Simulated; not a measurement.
Start of a relaxation of Pb(Se,Te) alloy cell Pb2SeTe (rock salt start), prepared with a machine-learned potential:

```yaml
crystal:
  lattice:
    - [-6.39404, 6.39481, 6.39511]
    - [6.39461, -6.39495, 6.39583]
    - [6.39428, 6.39520, -6.39525]
  atoms:
    - { symbol: Pb, position: [0.99844, 0.23699, 0.76098] }
    - { symbol: Pb, position: [0.98759, 0.51123, 0.49884] }
    - { symbol: Pb, position: [0.98866, 0.75022, 0.23859] }
    - { symbol: Pb, position: [0.25965, 0.01028, 0.76975] }
    - { symbol: Pb, position: [0.00012, 0.98948, 0.98993] }
    - { symbol: Pb, position: [0.26141, 0.23757, 0.49896] }
    - { symbol: Pb, position: [0.25049, 0.48822, 0.23811] }
    - { symbol: Pb, position: [0.52198, 0.77165, 0.77012] }
    - { symbol: Pb, position: [0.24969, 0.77186, 0.00117] }
    - { symbol: Pb, position: [0.50054, 0.01091, 0.51135] }
    - { symbol: Pb, position: [0.48997, 0.24038, 0.23002] }
    - { symbol: Pb, position: [0.74985, 0.51132, 0.76131] }
    - { symbol: Pb, position: [0.51137, 0.48984, 0.00121] }
    - { symbol: Pb, position: [0.76095, 0.75029, 0.51131] }
    - { symbol: Pb, position: [0.73899, 0.98865, 0.22809] }
    - { symbol: Pb, position: [0.72969, 0.24026, 0.98977] }
    - { symbol: Te, position: [0.50137, 0.74968, 0.24848] }
    - { symbol: Se, position: [0.49917, 0.00309, 0.99917] }
    - { symbol: Se, position: [0.50104, 0.24978, 0.75375] }
    - { symbol: Se, position: [0.74588, 0.49663, 0.24575] }
    - { symbol: Te, position: [0.50300, 0.49957, 0.50050] }
    - { symbol: Se, position: [0.75236, 0.75081, 0.99906] }
    - { symbol: Se, position: [0.75249, 0.00045, 0.75479] }
    - { symbol: Te, position: [0.99589, 0.24401, 0.24242] }
    - { symbol: Te, position: [0.74605, 0.25020, 0.49809] }
    - { symbol: Te, position: [0.99596, 0.49949, 0.99879] }
    - { symbol: Se, position: [0.00125, 0.75572, 0.75420] }
    - { symbol: Se, position: [0.24787, 0.00050, 0.24533] }
    - { symbol: Te, position: [0.00182, 0.99825, 0.50197] }
    - { symbol: Se, position: [0.25043, 0.24450, 0.99876] }
    - { symbol: Te, position: [0.25476, 0.50277, 0.75463] }
    - { symbol: Te, position: [0.25127, 0.75538, 0.50479] }
```

Calculation: PBE (plane waves to 420 eV, PAW). Spin–orbit coupling is left out. Its k-point mesh 3×3×3, Fermi–Dirac width 0.01 eV.

Held fixed: nothing of the cell; free forces relaxed under 0.03 eV/Å.

Q: What does it relax into, and how much energy is released?

A: The energy falls by 0.262 eV, and the end has space group P1.

```yaml
crystal:
  lattice:
    - [-6.39773, 6.39653, 6.41027]
    - [6.39714, -6.39816, 6.41131]
    - [6.39711, 6.39754, -6.41190]
  atoms:
    - { symbol: Pb, position: [0.99967, 0.24211, 0.75723] }
    - { symbol: Pb, position: [0.99215, 0.50772, 0.49987] }
    - { symbol: Pb, position: [0.99322, 0.75013, 0.24283] }
    - { symbol: Pb, position: [0.25529, 0.00479, 0.75979] }
    - { symbol: Pb, position: [0.00057, 0.99501, 0.99585] }
    - { symbol: Pb, position: [0.25752, 0.24275, 0.50023] }
    - { symbol: Pb, position: [0.25012, 0.49138, 0.24130] }
    - { symbol: Pb, position: [0.51136, 0.76195, 0.76176] }
    - { symbol: Pb, position: [0.25030, 0.76264, 0.99988] }
    - { symbol: Pb, position: [0.50081, 0.00677, 0.50757] }
    - { symbol: Pb, position: [0.49485, 0.24421, 0.23882] }
    - { symbol: Pb, position: [0.75010, 0.50643, 0.75639] }
    - { symbol: Pb, position: [0.50513, 0.49412, 0.99976] }
    - { symbol: Pb, position: [0.75651, 0.75083, 0.50723] }
    - { symbol: Pb, position: [0.74257, 0.99327, 0.23575] }
    - { symbol: Pb, position: [0.73924, 0.24518, 0.99558] }
    - { symbol: Te, position: [0.50036, 0.75034, 0.25036] }
    - { symbol: Se, position: [0.49963, 0.00126, 0.99964] }
    - { symbol: Se, position: [0.50067, 0.24992, 0.75149] }
    - { symbol: Se, position: [0.74831, 0.49886, 0.24837] }
    - { symbol: Te, position: [0.50030, 0.50026, 0.50018] }
    - { symbol: Se, position: [0.75118, 0.74994, 0.99959] }
    - { symbol: Se, position: [0.75080, 0.00001, 0.75166] }
    - { symbol: Te, position: [0.00001, 0.25013, 0.25037] }
    - { symbol: Te, position: [0.74987, 0.24981, 0.49986] }
    - { symbol: Te, position: [0.99968, 0.50037, 0.99981] }
    - { symbol: Se, position: [0.00027, 0.75209, 0.75143] }
    - { symbol: Se, position: [0.24915, 0.99990, 0.24816] }
    - { symbol: Te, position: [0.99976, 0.99999, 0.49976] }
    - { symbol: Se, position: [0.25016, 0.24770, 0.99939] }
    - { symbol: Te, position: [0.25021, 0.50003, 0.75017] }
    - { symbol: Te, position: [0.25022, 0.75011, 0.49992] }
```
